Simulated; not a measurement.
# Step by step: formation energy of V_Cu in Cu3N (Pm-3m)

Consider the formation energy of V_Cu in Cu3N (Pm-3m). Reaction: 8 Cu3N (Pm-3m) → cell A + Cu (fcc).

A: a supercell of 32 sites of Cu3N (Pm-3m) with one empty Cu site amid 2 N; spin state with PBE: run without spin.

Setting: static, neutral cells (PAW) whose structures rest at the PBE level. The program runs with its default PAW set. Other levels take these structures. The lattices are those relaxed with PBE, so at other levels the solids can be strained, which adds to the spread. Larger cells are relaxed from a start prepared with the learned potential CHGNet, on a coarser mesh till forces fall under 0.03 eV/Å, which some starts already meet. A dispersion term (D3(BJ), or D4 for r2SCAN) was computed beside these levels and is taken off wherever the name lacks it. No Hubbard U is applied. Mesh and cell size may move defect energies by 0.1 eV or more. The value holds for the reservoirs listed; other chemical potentials shift it. Cell A has symmetry P4/mmm and got no random move, so less symmetric positions, which may lie lower, weren't tried.

Total energies of the cells in eV, at zero smearing width. They compare only within one column; the weights balance every element.

| cell | atoms | weight | PBE | RPBE |
|---|---|---|---|---|
| A: Cu3N:V_Cu | 31 | +1 | -155441.11638 | -155573.15438 |
| Cu (fcc) | 1 | +1 | -6625.17461 | -6630.36091 |
| Cu3N (Pm-3m) | 32 | −1 | -162066.67174 | -162203.68841 |

PBE: (-155441.11638) + (-6625.17461) − (-162066.67174) = 0.381 eV.

RPBE: (-155573.15438) + (-6630.36091) − (-162203.68841) = 0.173 eV.

What follows from the PBE value: With the reservoirs of the reaction as written, and without entropy terms or charged states, the share of sites that hold the defect in equilibrium is exp(−0.38 eV/k_BT) = 0.012 at 1000 K.
